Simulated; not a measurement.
The parent structure is MoSi₂ (space group I4/mmm, No. 139; a = 3.202 Å, c = 7.819 Å).

The values are results of DFT with r2SCAN, PAW potentials and a 500 eV plane-wave cutoff, no spin-orbit coupling, earlier PAW set, not measurements.

Before the change:

| Item | Value |
|---|---|
| Volume per atom | 13.36 Å³ |
| c/a ratio | 2.442 |

One thing is altered: cell and atoms relaxed at a pressure of 0.7 GPa.

Question: What does the calculation give for the volume per atom and c/a ratio after the change?

Answer: The volume per atom falls by 0.04 Å³ (13.36 Å³ → 13.32 Å³); the c/a ratio hardly moves (2.442 against 2.443).

Both structures have no gap and were solved on a 14 × 14 × 14 k-mesh. Load acts through the strain it causes; cell and atoms are relaxed under it. No phonon test of stability was made. The final runs are not spin-polarised.
